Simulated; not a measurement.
# AgInTe2: stress against strain

AgInTe2 (chalcopyrite, I-42d, 35.056 Å³/atom and stress up to 0.01 GPa in the relaxed cell, c along z) under an equal strain ε in the (001) plane with the normal axis free, as in a coherent film. PBE in a plane-wave DFT program (PAW, default set), 420 eV, 7×7×7 Γ-centred mesh, Fermi-Dirac smearing 0.05 eV; ions are relaxed, or left where forces stay under 0.02 eV/Å, within the symmetry of each cell. Against the start cell, which lies near the measured one, the relaxed cell differs by 6.2 % in volume and 2.9 % in c; the values below rest on it. Stress is positive for a compressed cell.

Here s stands for strain and y for stress xx.

| strain (%) | stress xx (GPa) |
|---|---|
| -1.50 | 0.58 |
| -0.75 | 0.29 |
| 0.00 | 0.00 |
| 0.75 | -0.28 |
| 1.50 | -0.54 |
| 3.00 | ? |

Q: Using a straight line, estimate the missing y at s = 3.00 from the other rows, showing the fit.

A: Means: s 0, y 0.010. About the means, the sum of products is -2.1075 and the sum of squares of s is 5.6250; the slope is their ratio. Least squares gives y = 0.010 - 0.3747·s. Residuals (row less fit): 0.008, -0.001, -0.010, -0.009, 0.012; standard error 0.011 (degrees of freedom: 3). The slope gives the biaxial elastic modulus of this plane = 37.5 ± 0.5 GPa (± standard error of the fit, which holds the terms cut off). At the withheld row, y = 0.010 - 0.3747 × 3.00 = -1.114 GPa. The calculation gives -1.03 GPa, 0.084 GPa above the prediction (5.2 % of the range of y in the table). The row lies outside the fitted rows, so this is an extrapolation. From the scatter of the fitted rows alone, a prediction at this place has a standard error of 0.019 GPa, so the miss is 4.4 times that.

A polynomial of degree 2 through the 8 other runs of the series gives -1.03 there, so most of the miss is curvature that the fit leaves out. This level leaves no gap over 0.05 eV at strain 0.75, 1.50, 3.00 %. The start is a measured cell from the literature; how it stands against other phases or cation orders wasn't checked. Spin-orbit coupling is left out, which can shift these values for the heavy elements here. Rows are the converged runs of the series near zero and its far end; series whose fitted rows scatter by over a few per cent of the range, as at a crossing or softening among them, aren't shown in this form, nor equations of state whose B0' disagrees with the runs' pressures. Most that stay on the fit to the last digits aren't either.
